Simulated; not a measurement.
System: SrCuO2 (Cmcm, No. 63). Method: BLYP (plane waves, PAW).

Numerical settings: plane-wave cutoff 520 eV, 16×16×14 k mesh (along the axes of the cell as run), Fermi–Dirac smearing 0.05 eV, no spin polarisation, scalar-relativistic PAW data made under PBE.

Shape and atoms are relaxed at each volume.

Pressure at four volumes; x = ln(V/15.322 Å³). One pressure is withheld.

```json
[
 {"V (Å³/atom)": "14.709", "x": "-0.0408", "P (GPa)": "?"},
 {"V (Å³/atom)": "15.016", "x": "-0.0202", "P (GPa)": "1.54"},
 {"V (Å³/atom)": "15.322", "x": "0.0000", "P (GPa)": "0.00"},
 {"V (Å³/atom)": "15.935", "x": "0.0392", "P (GPa)": "-2.61"}
]
```

Pass a parabola P(x) through the three rows shown, estimate the bulk modulus and its pressure derivative near zero pressure, and predict the withheld pressure.

Slopes between the rows: (0.00 − (1.54))/(0.0000 − (-0.0202)) = -76.24 and (-2.61 − (0.00))/(0.0392 − (0.0000)) = -66.58 GPa. Their difference over the span 0.0594 is c = 9.66/0.0594 = 162.6 GPa, so P(x) = 1.54 + (-76.24)(x − (-0.0202)) + 162.6 (x − (-0.0202))(x − (0.0000)). At the middle row B = −dP/dx = −[-76.24 + 162.6 × 0.0202] = 73.0 GPa, and B′ = dB/dP = 2c/B = 4.5. At x = -0.0408 the parabola gives 3.25 GPa; the run gives 3.27 GPa. The Birch–Murnaghan fit to the energies at all volumes has B0 = 72.8 GPa and B′ = 4.6.

Note: the run has no spin polarisation, so it can have missed a magnetic state; the magnetic order was assumed, not searched for or taken from measurement; the volume lies 7 % above that of the published cell; the bulk modulus comes from volumes at which shape and atoms were relaxed; functionals without U or exact exchange can leave correlated insulators metallic, so the missing gap need not be real.
